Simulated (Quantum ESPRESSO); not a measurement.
Quantum ESPRESSO run on ZnGa2Te4 (I-4, 7 atoms in the cell): self-consistent single point.

Level of theory: PBEsol, GBRV 1.5 ultrasoft (PBESOL) pseudopotentials (plane waves; Quantum ESPRESSO 7.5).

```
CELL_PARAMETERS angstrom
     -3.00686     3.00686     5.96169
      3.00686    -3.00686     5.96169
      3.00686     3.00686    -5.96169
ATOMIC_POSITIONS crystal
  Zn 0.00000 0.00000 0.00000
  Ga 0.50000 0.50000 0.00000
  Ga 0.25000 0.75000 0.50000
  Te 0.39751 0.89436 0.02697
  Te 0.10564 0.13261 0.50315
  Te 0.86739 0.37054 0.97303
  Te 0.62946 0.60249 0.49685
```

Reference input (self-consistent single point, DFT, PBEsol, plane waves, GBRV 1.5 ultrasoft (PBESOL) pseudopotentials): ecutwfc = 50 Ry; ecutrho = 250 Ry; occupations = fixed; potentials = {Zn: zn_pbesol_v1.uspp.F.UPF, Ga: ga_pbesol_v1.4.uspp.F.UPF, Te: te_pbesol_v1.uspp.F.UPF}; K_POINTS = automatic 4 4 4 0 0 0; nbnd = 47; conv_thr = 1e-11 Ry. This run's input differs from it in these lines:

```diff
@@ -37,3 +37,3 @@
 K_POINTS automatic
-4 4 4  0 0 0
+3 3 3  0 0 0
```

Output (repeated stretches shortened):

```
     Self-consistent Calculation

     iteration #  1     ecut=    50.00 Ry     beta= 0.70

     total energy              =   -1332.84234252 Ry
     estimated scf accuracy    <      76.72455747 Ry

     iteration #  2     ecut=    50.00 Ry     beta= 0.70

     total energy              =   -1365.08990539 Ry
     estimated scf accuracy    <     331.98980425 Ry

     iteration #  3     ecut=    50.00 Ry     beta= 0.70

     total energy              =   -1400.85189696 Ry
     estimated scf accuracy    <      22.98429403 Ry

   [... 13 blocks of this kind left out ...]

     iteration # 17     ecut=    50.00 Ry     beta= 0.70

     total energy              =   -1397.13132233 Ry
     estimated scf accuracy    <          4.6E-11 Ry

     iteration # 18     ecut=    50.00 Ry     beta= 0.70
     End of self-consistent calculation

     highest occupied, lowest unoccupied level (ev):     5.4628    6.5105

!    total energy              =   -1397.13132233 Ry
     estimated scf accuracy    <          4.9E-12 Ry

     convergence has been achieved in  18 iterations

     Forces acting on atoms (cartesian axes, Ry/au):

     atom    1 type  1   force =     0.00000000    0.00000000    0.00000000
     atom    2 type  2   force =     0.00000000    0.00000000    0.00000000
     atom    3 type  2   force =    -0.00000000   -0.00000000    0.00000000
     atom    4 type  3   force =     0.00389868    0.00200563    0.00266554
     atom    5 type  3   force =     0.00200563   -0.00389868   -0.00266554
     atom    6 type  3   force =    -0.00389868   -0.00200563    0.00266554
     atom    7 type  3   force =    -0.00200563    0.00389868   -0.00266554

     Total force =     0.010262     Total SCF correction =     0.000002

          total   stress  (Ry/bohr**3)                   (kbar)     P=       -9.15
  -0.00005870  -0.00000000   0.00000000           -8.64       -0.00        0.00
   0.00000000  -0.00005870  -0.00000000            0.00       -8.64       -0.00
   0.00000000  -0.00000000  -0.00006926            0.00       -0.00      -10.19

   JOB DONE.
```

The run converged in 18 iterations. Against the reference run the free energy goes up by 4.8 meV/atom, the pressure hardly changes (-0.94 to -0.92 GPa), the largest force goes from 0.143 to 0.132 eV/Å and the gap on the mesh moves little (1.050 to 1.048 eV).

The starting cell comes from a database of computed structures (which also holds hypothetical and non-ambient phases and stackings), without a prior relaxation at this level. Spin-orbit coupling is off.

Cost on one core of a shared machine: roughly 3 min.
